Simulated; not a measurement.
LiNbO₃ (R3c), PBEsol, rigid bands: N_c = 6.18e20 cm⁻³ at 300 K and an electron conductivity mass of 1.15 mₑ along z (a = (2.57, 1.48, 4.61) Å; b = (-2.57, 1.48, 4.61) Å; c = (0.00, -2.96, 4.61) Å).

### Question
For 1e17 electrons per cm³ at 300 K, place the Fermi level, estimate the Seebeck coefficient of a parabolic band with constant τ, and give mobility and conductivity for τ = 10 fs.

### Answer
The level lies k_BT ln(N_c/n) = 0.226 eV below the conduction-band minimum. S ≈ −(k_B/e)[ln(N_c/n) + 5/2] = -968 μV/K, against -963 μV/K from the full bands (mean over directions). μ = eτ/m = 15.3 cm²/(V·s) and σ = neμ = 0.245 S/cm. τ is assumed, not computed.

Band transport and this doping are assumed; polarons and phonon drag are left out. Spin-orbit coupling is left out.
